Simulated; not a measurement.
The reference is MgSe in the rock salt structure (space group Fm-3m, No. 225).

```
MgSe
1.0
    0.00000     2.72478     2.72478
    2.72478     0.00000     2.72478
    2.72478     2.72478     0.00000
Mg Se
1 1
Cartesian
  0.00000   0.00000   0.00000
  2.72478   2.72478   2.72478
```

Cartesian axes are those of the cell as printed.

Method: DFT with PBEsol, PAW potentials and a 420 eV plane-wave cutoff, spin-orbit coupling left out.

Perturbation: tensor shear ε_xy = +2.00 % (engineering shear γ = 0.0400), atoms relaxed at fixed cell.

Question: Predict the stress tensor and what it implies for the stiffness.

Answer: Stress of the strained cell less that of the base (GPa, compression positive):
```
   0.07   -1.73    0.00
  -1.73    0.07    0.00
   0.00    0.00   -0.05
```

Then −Δσ/γ with γ = 2ε = 0.0400 gives secant stiffness values (nonlinear terms included at this strain): C66 ≈ 43 GPa.

As a check, the harmonic strain energy −½ V₀ Δσ:ε is 4.4 meV/atom; the computed energy rise is 4.4 meV/atom.

Whether these cells are dynamically stable was not tested.
